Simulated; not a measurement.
The reference is SiC in the wurtzite structure (space group P6_3mc, No. 186; a = 3.076 Å, c = 5.048 Å). Axes: x lies along a and z along c of the hexagonal cell.

Perturbation: biaxial strain +0.85 %, plane normal [001] (Cartesian); in-plane vectors clamped, the third vector and the atoms free.

Levels (PAW): PBEsol (420 eV, scalar-relativistic without spin-orbit coupling); r2SCAN (500 eV, spin-orbit coupling left out); HSE06 (420 eV, scalar-relativistic without spin-orbit coupling); PBEsol+SOC (420 eV, spin-orbit coupling included).

One geometry, relaxed with PBEsol, under each level:

Notes on the quantities. electron mass: principal values.

The valence-band top lists the three highest levels at Γ (Kramers pairs under SOC), from the VBM.

```csv
level,band gap,lowest conduction level above the VBM at special points,valence-band top at Γ,electron mass,pressure
PBEsol,2.23 eV,K 2.23 eV; M 2.58 eV; L 3.20 eV; Γ 4.47 eV,"0.00, 0.00, -0.02 eV","0.26, 0.43, 0.43 mₑ (at K)",-3.29 GPa
r2SCAN,2.76 eV,K 2.76 eV; M 3.13 eV; L 3.73 eV; Γ 5.08 eV,–,"0.26, 0.43, 0.43 mₑ (at K)",-3.44 GPa
HSE06,3.26 eV,K 3.26 eV; M 3.64 eV; L 4.29 eV; Γ 5.67 eV,–,–,–
PBEsol+SOC,2.22 eV,K 2.22 eV; M 2.57 eV; L 3.19 eV; Γ 4.47 eV,"0.00, -0.01, -0.02 eV","0.26, 0.43, 0.43 mₑ (at K)",-3.29 GPa
```

Single points use the geometry relaxed with PBEsol. Their cutoffs differ, which shifts pressures a little. HSE06 gaps are upper bounds (no full band path). The spin-orbit shifts are approximate. Effective masses come from finite differences of ±0.01 Å⁻¹. Relaxations started from symmetric cells, and stability against distortions was not tested.
